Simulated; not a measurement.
Start from InSe in the beta-GaS type structure (space group P6_3/mmc, No. 194; a = 4.017 Å, c = 16.933 Å; layered, stacked along the Cartesian z axis).

One thing is altered: the layers are restacked (two layers a cell, second shifted by a/√3 one way, start P-6m2; a/√3 is a third of the long diagonal of a hexagonal layer's cell, and shifts in brackets are in units of the in-plane vectors) and relaxed.

Levels (PAW): r2SCAN+rVV10 (500 eV, spin-orbit coupling left out); HSE06 (420 eV, spin-orbit coupling left out).

The geometry is relaxed with r2SCAN+rVV10.

* **r2SCAN+rVV10 band gap**: 0.80 eV

Question: How does going to HSE06 change the band gap?

Answer: The band gap goes up by 0.35 eV (0.80 eV → 1.15 eV).

Single points use the geometry relaxed with r2SCAN+rVV10. Stability against distortions was not tested.
